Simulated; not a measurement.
A structure of wurtzite ZnS, (0001) cell (ZnS held in this type, which need not be the stable form) off equilibrium:

```xyz
4
Lattice="3.8500 0.0000 0.0000 -1.9250 3.3342 0.0000 0.0000 0.0000 6.3200" Properties=species:S:1:pos:R:3 pbc="T T T"
Zn     0.0000     2.2228     0.0000
S      0.0000     2.2228     2.3763
Zn     1.9250     1.1114     3.1600
S      1.9250     1.1114     5.5363
```

The numbers are results of PBE (plane waves to 420 eV, PAW), not measurements. Scalar-relativistic, without spin–orbit coupling. Its k-point mesh 9×9×5, Fermi–Dirac width 0.01 eV.

### Question
What forces act on the atoms (eV/Å, in the order given), and what is the pressure?

### Answer
```tsv
atom	Fx	Fy	Fz
Zn1	0.000	0.000	0.051
S2	0.000	0.000	-0.051
Zn3	0.000	0.000	0.051
S4	0.000	0.000	-0.051
```

Pressure: -0.32 GPa.
